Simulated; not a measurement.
**Point defect V_Zn+In_Zn in zinc-blende ZnS**

The numbers are results of PBE, PAW (plane waves to 420 eV), not measurements. The supercell holds 64 host sites (2×2×2 repeats of a cell of 8 atoms), with a 2×2×2 shifted k-point sampling for the final energies. Sites at the start: the Zn site; Zn 3.85 Å away. Charged cells carry a point-charge image correction with potential alignment at far atoms. Dielectric constants: PBE linear response of the host. Host gap at this level: 2.01 eV. These values are not converged in cell size to better than tenths of an eV. PBE underestimates the host's gap, which shifts levels and can delocalise carriers. Spin–orbit coupling is left out. Each state is the lowest found from its start.

Formation energies E_f are given with the Fermi level at the valence-band maximum. Chemical conditions: S-rich (Δμ(Zn) = -1.65 eV, Δμ(In) = -1.04 eV, bounded by InS (Pnnm); only phases computed here count, gases as isolated molecules at 0 K). In₂S₃, the indium sulfide to expect under S-rich conditions, wasn't included; it would lower Δμ(In) and raise all E_f here by the same amount. Reference phases: In: tetragonal indium, Zn: hcp Zn.

The name describes the start; the neighbours show where the atoms ended.

Charges with a result: 0, −1. Others weren't obtained, and one of them could lie lower, also by skipping a charge.

```csv
charge,moment (μB),largest move off a lattice site (Å),neighbours of the last In atom of the defect at the end (Å),image correction with alignment (eV),"E_f, S-rich (eV)",above the lowest spin state (eV)
0†,1.0,0.21,"S 2.43, S 2.50, S 2.50, S 2.51",0.04,1.25,0.00
0†,1.0,0.21,"S 2.43, S 2.50, S 2.50, S 2.51",0.04,1.25,0.00
−1,0.0,0.20,"S 2.43, S 2.50, S 2.50, S 2.52",0.25,1.46,0.00
−1,not spin-polarised,0.20,"S 2.43, S 2.50, S 2.50, S 2.52",0.25,1.46,0.00
```

† Not settled in this cell, so no level is given: charge 0: a level filled in part, carriers not clearly localised, a correction for the charge's moments that the other states lack.

Starting moments that weren't kept: charge 0 began with 3 μB and ended with 1.0; charge −1 began with 2 μB and ended with 0.0.

All states together cost very roughly 4 core-hours.
